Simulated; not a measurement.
Output of an unnamed-code run (abridged):

```
WARN dft: RAYON_NUM_THREADS=1 ignored (pool sized by the plan → 1); use --threads N
Pseudopotentials: kind: paw
Pseudopotential: Pd, paw, valence charge 18
Crystal: 1 atoms, lattice volume = 15.808 Å³
Basis set: ecut = 420.4159175005146 eV, 331 PW (Γ), exchange–correlation on 40×40×40 points (8 copies of the dense FFT grid, shifted against one another)
Bands: 14, of which v1, the nominal top of the filled ones, is band 9 counted from 1 (8 counted from 0)
Symmetry: 48 space group operations
Space group: Fm-3m (ITA 225), of the structure as read, at distance tolerance 2.5e-5 Å
Magnetic group: BNS 225.116 (UNI 1618), of the structure as read, at distance tolerance 2.5e-5 Å
k-points: 47 of 1000
Initial density: superposition of atomic densities (chi_scale 0.1, normalization cell)
Starting moments: Σ|m| = 1 μB on 1 of 1 site
Initial wavefunctions: pseudopotential atomic-orbital guess
Eigensolver: davidson
Functional: x = pbe(κ = 0.804, μ = 0.2195149727645171), c = pbe(β = 0.06672455060314922)
SCF iter   1: F=—  HF=-6973.832628 eV  |F-HF|=—  |Δ(HF+E_count)|=         —  Δρ=1.01e-1 (↑1.01e-1 ↓5.69e-2)  dr2=3.81e0  dr2_m=1.35e-1  M=0.590 μB ∫|m|=0.601 μB  β_m=0.30  ethr=3.10e-3  ⟨swp⟩=4.9  Hψ=6256  notcnv=0
all-band conjugate gradients solve this SCF's bands
preconditioner: auto → none
SCF iter   2: F=—  HF=-6973.205341 eV  |F-HF|=—  |Δ(HF+E_count)|=   6.27e-1  Δρ=6.42e-2 (↑6.42e-2 ↓3.26e-2)  dr2=1.27e0  dr2_m=1.01e-1  M=0.501 μB ∫|m|=0.524 μB  β_m=0.30  ethr=3.10e-3  ⟨swp⟩=2.6  Hψ=2825  notcnv=0  defer=43
spin-set hold released at iteration 2 (site moments show no strong build)
SCF iter   3: F=—  HF=-6972.904652 eV  |F-HF|=—  |Δ(HF+E_count)|=   3.01e-1  Δρ=3.08e-2 (↑2.39e-2 ↓3.08e-2)  dr2=4.53e-2  dr2_m=8.50e-2  M=0.401 μB ∫|m|=0.440 μB  β_m=0.30  ethr=3.10e-3  ⟨swp⟩=2.0  Hψ=2147  notcnv=0  defer=43
SCF iter   4: F=—  HF=-6972.913936 eV  |F-HF|=—  |Δ(HF+E_count)|=   9.28e-3  Δρ=2.23e-2 (↑1.98e-2 ↓2.23e-2)  dr2=4.87e-3  dr2_m=6.19e-2  M=0.370 μB ∫|m|=0.408 μB  β_m=0.65  ethr=2.52e-4  ⟨swp⟩=2.0  Hψ=2439  notcnv=0  defer=43
SCF iter   5: F=—  HF=-6972.941513 eV  |F-HF|=—  |Δ(HF+E_count)|=   2.76e-2  Δρ=7.70e-3 (↑4.28e-3 ↓7.70e-3)  dr2=2.21e-3  dr2_m=4.86e-3  M=0.226 μB ∫|m|=0.263 μB  β_m=0.82  ethr=2.70e-5  ⟨swp⟩=2.0  Hψ=1703  notcnv=0  defer=43
SCF iter   6: F=—  HF=-6972.944359 eV  |F-HF|=—  |Δ(HF+E_count)|=   2.85e-3  Δρ=3.42e-3 (↑3.42e-3 ↓2.64e-3)  dr2=1.22e-4  dr2_m=1.32e-3  M=0.151 μB ∫|m|=0.176 μB  β_m=0.91  ethr=1.23e-5  ⟨swp⟩=2.5  Hψ=2071  notcnv=0  defer=43
SCF iter   7: F=—  HF=-6972.946646 eV  |F-HF|=—  |Δ(HF+E_count)|=   2.29e-3  Δρ=5.67e-4 (↑2.04e-4 ↓5.67e-4)  dr2=5.56e-5  dr2_m=1.32e-5  M=0.017 μB ∫|m|=0.019 μB  β_m=0.95  ethr=6.80e-7  ⟨swp⟩=2.3  Hψ=2181  notcnv=0  defer=43
SCF iter   8: F=—  HF=-6972.946656 eV  |F-HF|=—  |Δ(HF+E_count)|=   9.82e-6  Δρ=4.38e-5 (↑4.38e-5 ↓3.86e-5)  dr2=3.62e-8  dr2_m=2.33e-7  M=0.002 μB ∫|m|=0.002 μB  β_m=0.98  ethr=3.09e-7  ⟨swp⟩=2.4  Hψ=2063  notcnv=0  defer=44
SCF iter   9: F=—  HF=-6972.946657 eV  |F-HF|=—  |Δ(HF+E_count)|=   3.55e-7  Δρ=4.79e-6 (↑4.79e-6 ↓4.27e-6)  dr2=1.96e-10  dr2_m=2.93e-9  M=0.000 μB ∫|m|=0.000 μB  β_m=0.99  ethr=2.01e-10  ⟨swp⟩=7.1  Hψ=6125  notcnv=0
SCF iter  10: F=—  HF=-6972.946657 eV  |F-HF|=—  |Δ(HF+E_count)|=   5.13e-9  Δρ=8.04e-7 (↑6.60e-7 ↓8.04e-7)  dr2=4.20e-12  dr2_m=7.66e-11  M=-0.000 μB ∫|m|=0.000 μB  β_m=0.99  ethr=1.09e-12  ⟨swp⟩=3.0  Hψ=3297  notcnv=0
SCF iter  11: F=-6972.946657 eV  HF=-6972.946657 eV  |F-HF|=1.82e-12  |Δ(HF+E_count)|=  1.53e-10  Δρ=1.78e-7 (↑1.78e-7 ↓1.52e-7)  dr2=1.72e-13  dr2_m=3.92e-12  M=-0.000 μB ∫|m|=0.000 μB  ethr=1.00e-12  ⟨swp⟩=2.0  Hψ=2404  notcnv=0
SCF 1 converged in 11 iterations: F = -6972.946657 eV  dr2 = 1.72e-13
WARN: the starting moments were not kept: the SCF closed with an absolute magnetisation of 9.9e-6 μB, where they sum to 1 μB in size (1 site) …
SCF converged after 11 iterations
Magnetization: -0.0000 μB (9.0000 up, 9.0000 down)
Absolute magnetization: 0.0000 μB (∫|ρ↑−ρ↓|, with the PAW one-centre terms)
Spin contamination: 0.0000 ħ² per cell (⟨S²⟩ above its minimum at these occupations)
Per-site moments (μB) at R_I (Å): [(-9.230563889967072e-6, 1.1620283659579647)]
Free energy (F): -6972.946657 eV
Harris-Foulkes:  -6972.946657 eV  (|F-HF|=1.82e-12)
Internal energy: -6972.879886 eV  (E = F + TS)
E sigma→0 (E₀):  -6972.913271 eV
Entropy (-TS):   -0.066771 eV (-66.771 meV/atom)
Fermi energy:    17.917709 eV
--- Per-component energies (eV) ---
  E_band       = -167.111003
  E_kinetic    = 447.401495
  E_local      = -1930.965077  (includes V_loc(G=0)·N_el)
  E_nonlocal   = 370.782284
  E_hartree    = 773.328785
  E_xc         = -137.959729
  E_vxc        = -174.414284  (∫ρ·V_xc dr)
  E_paw        = -3810.832482  (= ΣΔE_a)
  E_vpaw       = -426.573224  (= ΣTr[D̂ρ^β])
  E_aug_tail   = 0.000254  (compensation charges beyond the density's cutoff)
  E_ewald      = -2684.635416
  E_smearing   = -0.066771  (= −TS)
  E_closure    = -0.000000  (closes the sum)
  Σ components = -6972.946657   (vs F -6972.946657, Δ=0.00e0)
--- Forces (eV/Å), atoms counted from 1 ---
  atom   1  Pd     0.00000000    -0.00000000     0.00000000
  max |Σ_I F_I| component: 3.08e-32 eV/Å
--- Stress (GPa, compression-positive) ---
       -4.571298       0.000000       0.000000
       -0.000000      -4.571298      -0.000000
       -0.000000      -0.000000      -4.571298
  P = ⅓ Tr σ = -4.5713 GPa (-45.713 kbar)
  The stress holds the Pulay correction. Without it, at fixed plane waves, as pw.x and ABINIT print it: P = -4.6190 GPa
--- Band table (eV; the first three rows and the last of 94) ---
  k-point 0 ↑: bands = ["-66.0474", "-31.5921", "-31.5921", "-31.5921", "11.2362", "15.3278", "15.3278", "15.3278", "16.7645", "16.7645", "34.8411", "39.1746", "39.1746", "39.1746"]
  k-point 1 ↑: bands = ["-66.0437", "-31.6231", "-31.5966", "-31.5966", "11.5727", "15.2239", "15.4346", "15.4346", "16.7204", "16.7204", "35.0951", "37.2912", "39.5169", "39.5169"]
  k-point 2 ↑: bands = ["-66.0338", "-31.7036", "-31.6083", "-31.6083", "12.4315", "15.1218", "15.5970", "15.5970", "16.7547", "16.7547", "33.5367", "35.9387", "40.2814", "40.2814"]
  k-point 46 ↓: bands = ["-65.9949", "-31.8322", "-31.7759", "-31.7145", "13.8716", "14.2915", "15.4993", "16.8356", "18.1257", "25.0880", "27.6430", "27.7156", "29.0503", "41.2608"]
```

The structure:

```
CELL_PARAMETERS angstrom
      0.00000     1.99195     1.99195
      1.99195     0.00000     1.99195
      1.99195     1.99195     0.00000
ATOMIC_POSITIONS crystal
  Pd 0.00000 0.00000 0.00000
```
Moments meant for the start (each program seeds them in its own way; μB, in the order of the atoms Pd): 1.0.

### Question
Reconstruct the input of this run.

### Answer
Other spellings and defaults could give the same log, and not every line can be read from it. The input that was run (DFT, PBE, plane waves, PAW files):

Unnamed-code input:
```yaml
crystal:
  lattice:
    - [0.00000000, 1.99194700, 1.99194700]
    - [1.99194700, 0.00000000, 1.99194700]
    - [1.99194700, 1.99194700, 0.00000000]
  atoms:
    - { symbol: Pd, position_ang: [0.00000000, 0.00000000, 0.00000000], spin: 1.0 }
basis:
  ecutwfc: 30.9 Ry
kpoints:
  mp_grid: { grid: [10, 10, 10] }
hamiltonian:
  xc: pbe
  pseudopotentials: { paw: { folder: ./paw }, kind: paw }
magnetization:
  spin_polarized: true
scf:
  occupations: { method: gaussian, width: 0.02 Ry }
output:
  forces: true
  eigenvalues: true
  stress: true
```

The starting cell comes from a database of computed structures (which also holds hypothetical and non-ambient phases and stackings), without a prior relaxation at this level. Its lattice was rescaled by a random factor within 2.5 % of one. The starting moments vanished: the run ended non-magnetic. The program warned that a starting moment was not kept. With a pressure of about -5 GPa the cell is away from its equilibrium volume at this level. The unnamed code's pressure includes its estimate of the finite-basis (Pulay) stress.

The unnamed code is an electronic-structure program.
